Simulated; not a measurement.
A periodic model of amorphous Ge₂₀S₄₀Ag₁₂: The frame is taken from the quench, at a set temperature of 300 K (mean kinetic temperature of the stretch 322 K), run with the CHGNet potential and a short-range wall. The volume is set by the preparation, not predicted. It is a model cell: composition and starting density were chosen by hand, and all elements were melted together. Levels lie close to the Fermi energy in this frame, and no moments were tried. The stretch lasted under a few ps.

```xyz
72
Lattice="12.3409 0.0000 0.0000 0.0000 12.3409 0.0000 0.0000 0.0000 12.3409" Properties=species:S:1:pos:R:3 pbc="T T T"
Ge     4.7362    11.6221     4.1565
Ge    11.8187     4.2458     2.0103
Ge     2.0276     6.2034     8.6797
Ge    10.9422    10.0666     1.3076
Ge     0.2799     3.1183     7.2297
Ge     3.4776     3.8767    11.3770
Ge     8.5703     8.0471    10.0542
Ge    11.6838     0.8899     5.1539
Ge    10.5833     7.1567     2.4757
Ge     6.1719    10.4236    10.6748
Ge    11.2174     0.1010     7.9765
Ge     9.6384     9.2469     6.4199
Ge     4.3814     4.3409     2.4828
Ge     6.5627    10.4218     1.3664
Ge     9.4032     3.7951    11.6210
Ge     6.1052     4.3072     5.9470
Ge     0.7822     8.9960     8.2633
Ge     1.4430    11.6135     3.2215
Ge     1.4966    11.8208    10.0131
Ge     6.5005     4.3459     8.9361
S      8.4328     1.9225    12.1015
S      2.4673     9.6810     9.7277
S      8.0389    10.8890    11.8789
S     11.6750     2.0662     9.0117
S      8.8323     9.7648     8.5565
S      0.7846     0.4087     6.8845
S      5.3944     5.8418     7.7686
S      1.7317    11.4395     0.8929
S     11.7165    11.0538     9.6488
S      6.9289    11.9713     3.1034
S     10.2933     7.1356     6.3839
S      4.0999     3.5311     4.6576
S      0.9352     9.5929     1.0482
S      2.2711     4.2094     7.4115
S      8.1295     7.2331     6.5028
S     10.2800     9.0976     3.5238
S      2.7470     7.9098     7.2818
S      9.8878     0.3631     6.1780
S     12.2984     6.8835     9.2314
S      6.3636     8.2279    10.1777
S      1.0402     9.8872     4.6082
S      2.9879     3.2321     1.0028
S      3.6504     6.4567     2.4332
S      7.3832     8.4543     2.0188
S      3.1493     0.6595     3.6322
S     11.5228     4.0005    11.9920
S      6.5551     4.1374     2.4475
S     11.9942     0.6062     2.9874
S     11.7551     3.2019     5.3712
S     10.3160     8.0482     0.2925
S      6.2826    11.6627     8.7163
S      2.9955     1.9799    10.3198
S      8.5932     4.9446     9.8247
S     10.0012     5.1187     3.2952
S      6.7600     2.5753     7.6375
S      0.3173     6.4563     1.9661
S      4.7825     9.5989     4.8234
S      5.7149     4.6124    11.2595
S      2.5530     5.9060    10.8289
S      4.7531    10.7592     0.1019
Ag     6.3087     6.2110     1.2632
Ag     2.7546     8.4466     3.7245
Ag     4.9265    11.1995     6.6962
Ag     0.6635     7.3328    11.6122
Ag     0.1822     6.9936     4.6404
Ag     7.4588     8.1563     4.4541
Ag     2.4604     5.2890     4.4906
Ag     4.8563     8.8735     8.4627
Ag     4.6771     1.0792     8.9246
Ag     7.1054     1.7508     1.9961
Ag     7.9822     1.1478     9.6579
Ag     6.0620     2.1646    11.7227
```

These are PBE-D3(BJ), scalar-relativistic without spin-orbit coupling (plane waves to 420 eV, PAW) values and carry that method's errors. Sampling: one k-point at (1/4, 1/4, 1/4); Fermi-Dirac width 0.05 eV; no spin polarisation. One k-point is coarse where levels lie close to the Fermi energy, as here: forces can move by some tenths of an eV/Å on a denser mesh.

**Question.** What static pressure (without the ions' kinetic part) does the frame have on this sampling and cutoff?

**Answer.** 0.49 GPa

**Question.** Give the DFT forces beside those of the CHGNet potential, and the mean absolute difference of the components.

**Answer.** 
```csv
atom,Fx,Fy,Fz,Fx CHGNet,Fy CHGNet,Fz CHGNet
Ge1,1.67,1.26,0.81,1.01,0.31,-0.45
Ge2,0.48,-0.69,1.02,-0.18,0.04,0.07
Ge3,-0.13,-0.31,-0.69,-0.21,-0.49,-0.71
Ge4,-0.55,0.54,-0.02,-0.24,-0.09,0.02
Ge5,1.55,-1.00,2.54,1.09,-0.01,2.11
Ge6,1.12,0.60,-1.85,0.61,0.25,-0.94
Ge7,1.80,0.10,-0.30,1.12,-0.10,-0.14
Ge8,0.91,0.69,-0.39,0.74,0.51,-0.32
Ge9,-0.60,0.16,-0.77,-0.29,-0.07,-0.63
Ge10,0.49,0.19,0.31,0.17,0.61,0.36
Ge11,-0.03,0.20,0.84,0.02,0.60,0.34
Ge12,-0.40,1.45,0.11,-0.41,0.60,0.09
Ge13,-0.39,-0.01,0.88,-0.21,0.05,0.34
Ge14,1.47,-0.01,-0.26,0.67,0.05,-0.02
Ge15,-0.04,0.78,-0.61,-0.31,0.44,-0.19
Ge16,0.28,0.58,-1.08,-0.20,0.18,-0.06
Ge17,-0.50,0.37,-0.75,0.30,-0.38,-0.12
Ge18,0.16,-0.89,-0.31,-0.11,-0.71,-0.01
Ge19,0.86,-0.01,0.13,0.39,-0.46,0.17
Ge20,0.13,0.45,1.62,0.03,0.45,0.98
S21,0.52,-1.18,-0.07,0.53,-0.35,-0.11
S22,-0.25,0.71,0.67,-0.11,0.46,0.30
S23,-0.11,0.12,0.27,-0.30,-0.07,0.16
S24,-0.66,1.12,0.72,-0.30,0.42,-0.09
S25,0.46,0.56,0.40,0.29,-0.06,-0.16
S26,1.71,-0.10,-1.18,0.96,-0.15,-0.52
S27,-0.12,-0.47,-0.28,0.07,-0.46,-0.43
S28,-0.07,0.59,0.42,0.12,0.35,0.14
S29,-0.83,-0.48,0.57,-0.55,-0.57,0.47
S30,-0.83,-0.56,-0.49,-0.59,-0.52,0.09
S31,0.31,-1.50,0.54,-0.14,-0.86,-0.01
S32,-0.13,-0.51,0.02,0.43,-0.05,0.38
S33,-0.22,-1.73,-0.42,-0.18,-0.55,-0.08
S34,-0.69,0.49,0.11,-0.27,0.27,0.17
S35,0.58,-0.67,-0.39,0.70,0.00,0.27
S36,0.52,-0.35,-0.45,0.17,0.28,0.08
S37,0.29,-1.36,-0.22,-0.22,-0.31,0.14
S38,-1.96,-0.66,0.07,-1.56,-0.46,0.27
S39,-0.04,0.11,-0.58,-0.12,0.30,-0.36
S40,-1.66,-0.24,0.85,-0.74,-0.62,0.73
S41,0.14,0.90,-0.24,-0.03,0.34,-0.36
S42,-0.17,-0.51,1.91,-0.22,-0.22,1.16
S43,0.19,0.14,-0.28,0.23,-0.16,-0.09
S44,-0.91,-0.20,-0.14,-0.53,0.02,0.00
S45,-0.34,0.41,-0.18,-0.14,0.30,0.02
S46,-0.47,0.17,-0.63,0.07,0.01,0.06
S47,0.75,-0.38,-0.24,0.35,-0.29,0.09
S48,-0.45,0.14,0.23,-0.21,0.02,-0.17
S49,-0.89,0.72,-2.32,-0.82,0.23,-1.62
S50,0.10,-0.82,0.12,-0.13,-0.24,-0.01
S51,-0.13,-0.20,0.13,0.10,-0.04,0.25
S52,-0.10,0.37,0.07,-0.04,0.48,0.05
S53,0.32,-0.04,-0.24,0.28,0.06,-0.12
S54,-0.64,0.55,-0.61,-0.04,0.26,-0.49
S55,-0.18,-0.31,0.44,-0.15,-0.15,-0.17
S56,0.90,0.39,0.34,0.42,-0.15,0.03
S57,-0.05,-1.42,-0.15,0.14,-0.56,0.08
S58,-0.29,-0.38,-0.58,-0.32,-0.34,-0.49
S59,0.49,-0.07,0.57,0.62,0.03,0.15
S60,-0.54,-0.01,-0.27,-0.02,-0.11,-0.16
Ag61,0.20,1.04,-0.25,0.05,0.62,-0.21
Ag62,0.03,-0.68,0.03,0.02,-0.24,-0.01
Ag63,0.37,0.18,0.54,0.02,0.02,0.23
Ag64,-0.61,0.38,0.69,-0.44,0.22,0.68
Ag65,-0.05,0.26,-0.13,0.28,0.20,0.06
Ag66,-0.36,0.13,-0.59,-0.15,0.16,-0.60
Ag67,-0.57,0.72,0.37,-0.31,0.50,0.04
Ag68,-0.91,-0.14,-0.59,-0.59,-0.06,-0.62
Ag69,0.09,0.26,0.24,0.13,0.17,-0.07
Ag70,-0.15,0.20,0.24,-0.06,0.19,0.14
Ag71,-0.25,-0.09,0.10,-0.19,-0.08,0.07
Ag72,-0.60,-0.05,-0.36,-0.49,0.02,-0.23
```
(forces in eV/Å)
Mean absolute difference 0.313 eV/Å against an r.m.s. DFT component of 0.69 eV/Å.
